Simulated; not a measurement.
A periodic model of liquid or glassy (it is in mid-quench) Si₄₀O₂₀: The frame is taken from the quench, at a set temperature of 1440 K (mean kinetic temperature of the ramp that ends there 1498 K), run with the CHGNet potential and a short-range wall. O atoms were pushed apart under 1.9 Å during the dynamics, to hinder bonds among them. The volume is set by the preparation, not predicted. It is a model cell: composition and starting density were chosen by hand, and all elements were melted together. Formal charges leave 120 electrons over. Levels lie close to the Fermi energy in this frame, and no moments were tried. The stretch lasted under a few ps.

```
OSi2
1.0
   10.28502     0.00000     0.00000
    0.00000    10.28502     0.00000
    0.00000     0.00000    10.28502
Si O
40 20
Direct
  0.64384   0.55909   0.84539
  0.19786   0.52795   0.90879
  0.99764   0.42792   0.10613
  0.55234   0.04468   0.84524
  0.17811   0.39977   0.29983
  0.03820   0.34702   0.45532
  0.47528   0.64520   0.34204
  0.74132   0.90903   0.06640
  0.97300   0.63502   0.28737
  0.60541   0.90122   0.33376
  0.07084   0.62372   0.58376
  0.42509   0.56338   0.05489
  0.67905   0.31797   0.32427
  0.49175   0.43793   0.43885
  0.34978   0.08093   0.41889
  0.19435   0.61828   0.35426
  0.59417   0.15474   0.19056
  0.81484   0.95494   0.53295
  0.99910   0.82147   0.43323
  0.19901   0.11437   0.76348
  0.29443   0.08234   0.97107
  0.98069   0.44847   0.89077
  0.41809   0.25146   0.08317
  0.18151   0.72898   0.74947
  0.79648   0.04754   0.84031
  0.03447   0.90289   0.81223
  0.84301   0.85087   0.73748
  0.10893   0.21743   0.02923
  0.20013   0.36034   0.72691
  0.69879   0.18022   0.65759
  0.37117   0.29656   0.30275
  0.02953   0.12350   0.25957
  0.76594   0.44395   0.02380
  0.98220   0.77291   0.07847
  0.90162   0.63689   0.75068
  0.26851   0.93289   0.15219
  0.79127   0.47232   0.60608
  0.80005   0.48096   0.24695
  0.98235   0.16912   0.82906
  0.22883   0.91703   0.63633
  0.68858   0.88768   0.47676
  0.24608   0.02873   0.28264
  0.02117   0.18175   0.40236
  0.54838   0.64052   0.94802
  0.33791   0.69912   0.41274
  0.65738   0.96424   0.19583
  0.27642   0.61278   0.01594
  0.59780   0.74584   0.30327
  0.15240   0.82599   0.10906
  0.10265   0.34369   0.59630
  0.14415   0.87465   0.49297
  0.55190   0.10399   0.69180
  0.32075   0.03992   0.56578
  0.71010   0.34148   0.65778
  0.87817   0.90644   0.12947
  0.48720   0.00909   0.38617
  0.41704   0.63340   0.19011
  0.79179   0.11558   0.54547
  0.47392   0.39951   0.01757
  0.88643   0.40878   0.48525
```

Calculation: PBE, scalar-relativistic without spin-orbit coupling (plane waves to 420 eV, PAW). Sampling: the zone centre alone; Fermi-Dirac width 0.1 eV; no spin polarisation. One k-point is coarse where levels lie close to the Fermi energy, as here: forces can move by some tenths of an eV/Å on a denser mesh.

**Question.** What static pressure (without the ions' kinetic part) does the frame have on this sampling and cutoff?

**Answer.** -0.22 GPa

**Question.** Give the DFT forces beside those of the CHGNet potential, and the mean absolute difference of the components.

**Answer.** 
```json
[
 {"atom": "Si1", "Fx": "0.04", "Fy": "0.11", "Fz": "0.71", "Fx CHGNet": "0.09", "Fy CHGNet": "0.33", "Fz CHGNet": "1.00"},
 {"atom": "Si2", "Fx": "-1.08", "Fy": "0.14", "Fz": "-2.21", "Fx CHGNet": "-0.22", "Fy CHGNet": "0.52", "Fz CHGNet": "-1.72"},
 {"atom": "Si3", "Fx": "0.59", "Fy": "-0.60", "Fz": "2.39", "Fx CHGNet": "0.41", "Fy CHGNet": "-0.42", "Fz CHGNet": "1.68"},
 {"atom": "Si4", "Fx": "0.64", "Fy": "0.00", "Fz": "-0.05", "Fx CHGNet": "0.00", "Fy CHGNet": "0.06", "Fz CHGNet": "-0.33"},
 {"atom": "Si5", "Fx": "-0.37", "Fy": "1.50", "Fz": "-1.54", "Fx CHGNet": "-0.76", "Fy CHGNet": "0.82", "Fz CHGNet": "-1.05"},
 {"atom": "Si6", "Fx": "-2.08", "Fy": "-1.01", "Fz": "-0.06", "Fx CHGNet": "-1.61", "Fy CHGNet": "-1.45", "Fz CHGNet": "-0.33"},
 {"atom": "Si7", "Fx": "-0.64", "Fy": "-0.67", "Fz": "-0.78", "Fx CHGNet": "-0.65", "Fy CHGNet": "0.04", "Fz CHGNet": "-0.42"},
 {"atom": "Si8", "Fx": "-2.07", "Fy": "-0.74", "Fz": "-3.56", "Fx CHGNet": "-1.54", "Fy CHGNet": "-0.01", "Fz CHGNet": "-2.31"},
 {"atom": "Si9", "Fx": "0.49", "Fy": "1.28", "Fz": "-0.67", "Fx CHGNet": "-0.47", "Fy CHGNet": "0.51", "Fz CHGNet": "-0.51"},
 {"atom": "Si10", "Fx": "-0.98", "Fy": "0.30", "Fz": "3.29", "Fx CHGNet": "-0.49", "Fy CHGNet": "0.34", "Fz CHGNet": "1.97"},
 {"atom": "Si11", "Fx": "-0.22", "Fy": "0.78", "Fz": "-0.54", "Fx CHGNet": "-0.23", "Fy CHGNet": "0.48", "Fz CHGNet": "-0.46"},
 {"atom": "Si12", "Fx": "2.46", "Fy": "-0.53", "Fz": "-3.45", "Fx CHGNet": "2.29", "Fy CHGNet": "-1.07", "Fz CHGNet": "-2.80"},
 {"atom": "Si13", "Fx": "-1.26", "Fy": "0.00", "Fz": "0.35", "Fx CHGNet": "-1.31", "Fy CHGNet": "0.05", "Fz CHGNet": "0.53"},
 {"atom": "Si14", "Fx": "1.21", "Fy": "-0.69", "Fz": "0.16", "Fx CHGNet": "1.22", "Fy CHGNet": "-0.75", "Fz CHGNet": "-0.75"},
 {"atom": "Si15", "Fx": "-0.31", "Fy": "0.85", "Fz": "-3.51", "Fx CHGNet": "-0.23", "Fy CHGNet": "0.57", "Fz CHGNet": "-2.23"},
 {"atom": "Si16", "Fx": "0.36", "Fy": "0.49", "Fz": "1.79", "Fx CHGNet": "0.60", "Fy CHGNet": "1.05", "Fz CHGNet": "1.14"},
 {"atom": "Si17", "Fx": "0.50", "Fy": "0.95", "Fz": "-0.67", "Fx CHGNet": "0.22", "Fy CHGNet": "0.64", "Fz CHGNet": "-0.03"},
 {"atom": "Si18", "Fx": "2.78", "Fy": "-0.60", "Fz": "0.70", "Fx CHGNet": "1.55", "Fy CHGNet": "-0.66", "Fz CHGNet": "0.66"},
 {"atom": "Si19", "Fx": "0.06", "Fy": "0.48", "Fz": "1.17", "Fx CHGNet": "0.69", "Fy CHGNet": "-0.36", "Fz CHGNet": "0.46"},
 {"atom": "Si20", "Fx": "-0.64", "Fy": "0.41", "Fz": "0.55", "Fx CHGNet": "-0.77", "Fy CHGNet": "0.04", "Fz CHGNet": "0.85"},
 {"atom": "Si21", "Fx": "0.47", "Fy": "0.85", "Fz": "0.66", "Fx CHGNet": "0.24", "Fy CHGNet": "0.53", "Fz CHGNet": "0.60"},
 {"atom": "Si22", "Fx": "-0.15", "Fy": "-0.02", "Fz": "-1.63", "Fx CHGNet": "-0.69", "Fy CHGNet": "0.23", "Fz CHGNet": "-0.92"},
 {"atom": "Si23", "Fx": "0.03", "Fy": "0.47", "Fz": "-0.88", "Fx CHGNet": "0.73", "Fy CHGNet": "1.06", "Fz CHGNet": "-0.46"},
 {"atom": "Si24", "Fx": "0.77", "Fy": "-0.82", "Fz": "0.48", "Fx CHGNet": "-0.22", "Fy CHGNet": "-0.83", "Fz CHGNet": "0.63"},
 {"atom": "Si25", "Fx": "-1.41", "Fy": "0.67", "Fz": "0.76", "Fx CHGNet": "-0.88", "Fy CHGNet": "-0.14", "Fz CHGNet": "0.72"},
 {"atom": "Si26", "Fx": "1.58", "Fy": "0.18", "Fz": "1.73", "Fx CHGNet": "1.56", "Fy CHGNet": "0.53", "Fz CHGNet": "0.61"},
 {"atom": "Si27", "Fx": "-2.00", "Fy": "0.49", "Fz": "-1.09", "Fx CHGNet": "-1.36", "Fy CHGNet": "0.58", "Fz CHGNet": "-0.62"},
 {"atom": "Si28", "Fx": "-0.96", "Fy": "0.27", "Fz": "0.08", "Fx CHGNet": "-0.69", "Fy CHGNet": "-0.28", "Fz CHGNet": "-0.06"},
 {"atom": "Si29", "Fx": "-0.08", "Fy": "-0.55", "Fz": "-0.21", "Fx CHGNet": "0.06", "Fy CHGNet": "-0.76", "Fz CHGNet": "-0.08"},
 {"atom": "Si30", "Fx": "0.29", "Fy": "-0.49", "Fz": "2.42", "Fx CHGNet": "-0.36", "Fy CHGNet": "-0.12", "Fz CHGNet": "1.16"},
 {"atom": "Si31", "Fx": "0.46", "Fy": "-1.10", "Fz": "1.32", "Fx CHGNet": "0.59", "Fy CHGNet": "-0.75", "Fz CHGNet": "0.89"},
 {"atom": "Si32", "Fx": "0.33", "Fy": "-1.17", "Fz": "-1.40", "Fx CHGNet": "0.31", "Fy CHGNet": "-0.70", "Fz CHGNet": "-1.26"},
 {"atom": "Si33", "Fx": "0.12", "Fy": "-0.47", "Fz": "-0.29", "Fx CHGNet": "0.56", "Fy CHGNet": "-0.15", "Fz CHGNet": "-0.69"},
 {"atom": "Si34", "Fx": "1.59", "Fy": "1.49", "Fz": "0.30", "Fx CHGNet": "1.04", "Fy CHGNet": "1.03", "Fz CHGNet": "1.35"},
 {"atom": "Si35", "Fx": "-0.08", "Fy": "-1.58", "Fz": "-0.11", "Fx CHGNet": "0.17", "Fy CHGNet": "-1.69", "Fz CHGNet": "-0.07"},
 {"atom": "Si36", "Fx": "-0.18", "Fy": "-1.20", "Fz": "-0.67", "Fx CHGNet": "-0.33", "Fy CHGNet": "-0.41", "Fz CHGNet": "-1.12"},
 {"atom": "Si37", "Fx": "0.03", "Fy": "-0.08", "Fz": "-0.89", "Fx CHGNet": "0.10", "Fy CHGNet": "0.09", "Fz CHGNet": "-0.74"},
 {"atom": "Si38", "Fx": "0.63", "Fy": "0.52", "Fz": "-1.00", "Fx CHGNet": "0.37", "Fy CHGNet": "0.76", "Fz CHGNet": "-1.21"},
 {"atom": "Si39", "Fx": "0.78", "Fy": "0.64", "Fz": "1.55", "Fx CHGNet": "1.06", "Fy CHGNet": "0.51", "Fz CHGNet": "0.63"},
 {"atom": "Si40", "Fx": "-0.70", "Fy": "0.07", "Fz": "-1.88", "Fx CHGNet": "-0.35", "Fy CHGNet": "0.71", "Fz CHGNet": "-1.16"},
 {"atom": "O41", "Fx": "-2.10", "Fy": "-0.02", "Fz": "-2.68", "Fx CHGNet": "-1.28", "Fy CHGNet": "0.06", "Fz CHGNet": "-1.61"},
 {"atom": "O42", "Fx": "-0.17", "Fy": "0.17", "Fz": "1.35", "Fx CHGNet": "0.05", "Fy CHGNet": "-0.21", "Fz CHGNet": "1.64"},
 {"atom": "O43", "Fx": "-0.15", "Fy": "2.07", "Fz": "1.78", "Fx CHGNet": "-0.02", "Fy CHGNet": "1.81", "Fz CHGNet": "1.22"},
 {"atom": "O44", "Fx": "-2.35", "Fy": "-1.10", "Fz": "1.63", "Fx CHGNet": "-1.49", "Fy CHGNet": "-0.88", "Fz CHGNet": "0.84"},
 {"atom": "O45", "Fx": "0.07", "Fy": "-0.30", "Fz": "-0.88", "Fx CHGNet": "-0.15", "Fy CHGNet": "-0.79", "Fz CHGNet": "-0.70"},
 {"atom": "O46", "Fx": "-1.08", "Fy": "1.60", "Fz": "1.92", "Fx CHGNet": "-0.69", "Fy CHGNet": "0.64", "Fz CHGNet": "0.97"},
 {"atom": "O47", "Fx": "1.10", "Fy": "-1.06", "Fz": "-0.07", "Fx CHGNet": "-0.12", "Fy CHGNet": "-0.74", "Fz CHGNet": "-0.29"},
 {"atom": "O48", "Fx": "-1.20", "Fy": "0.30", "Fz": "0.71", "Fx CHGNet": "-0.79", "Fy CHGNet": "-0.10", "Fz CHGNet": "0.53"},
 {"atom": "O49", "Fx": "-1.12", "Fy": "0.85", "Fz": "0.59", "Fx CHGNet": "-1.33", "Fy CHGNet": "0.64", "Fz CHGNet": "0.23"},
 {"atom": "O50", "Fx": "0.85", "Fy": "-0.25", "Fz": "1.05", "Fx CHGNet": "0.61", "Fy CHGNet": "0.12", "Fz CHGNet": "0.89"},
 {"atom": "O51", "Fx": "-0.16", "Fy": "0.99", "Fz": "0.53", "Fx CHGNet": "-0.32", "Fy CHGNet": "0.93", "Fz CHGNet": "0.63"},
 {"atom": "O52", "Fx": "0.50", "Fy": "1.47", "Fz": "-0.92", "Fx CHGNet": "1.06", "Fy CHGNet": "1.02", "Fz CHGNet": "-0.34"},
 {"atom": "O53", "Fx": "-0.43", "Fy": "-0.72", "Fz": "-0.03", "Fx CHGNet": "-0.35", "Fy CHGNet": "-0.52", "Fz CHGNet": "-0.47"},
 {"atom": "O54", "Fx": "-0.33", "Fy": "-1.51", "Fz": "0.23", "Fx CHGNet": "-0.15", "Fy CHGNet": "-1.34", "Fz CHGNet": "0.22"},
 {"atom": "O55", "Fx": "3.71", "Fy": "-1.23", "Fz": "0.93", "Fx CHGNet": "3.36", "Fy CHGNet": "-1.09", "Fz CHGNet": "0.35"},
 {"atom": "O56", "Fx": "2.24", "Fy": "-2.24", "Fz": "-1.48", "Fx CHGNet": "1.29", "Fy CHGNet": "-1.29", "Fz CHGNet": "-1.06"},
 {"atom": "O57", "Fx": "0.91", "Fy": "-0.36", "Fz": "1.44", "Fx CHGNet": "0.98", "Fy CHGNet": "-0.27", "Fz CHGNet": "1.72"},
 {"atom": "O58", "Fx": "-0.58", "Fy": "-0.08", "Fz": "-0.97", "Fx CHGNet": "-0.62", "Fy CHGNet": "0.43", "Fz CHGNet": "-0.07"},
 {"atom": "O59", "Fx": "-1.58", "Fy": "1.34", "Fz": "1.08", "Fx CHGNet": "-1.79", "Fy CHGNet": "0.88", "Fz CHGNet": "1.12"},
 {"atom": "O60", "Fx": "0.85", "Fy": "-0.57", "Fz": "0.45", "Fx CHGNet": "1.08", "Fy CHGNet": "-0.23", "Fz CHGNet": "0.61"}
]
```
(forces in eV/Å)
Mean absolute difference 0.402 eV/Å against an r.m.s. DFT component of 1.20 eV/Å.
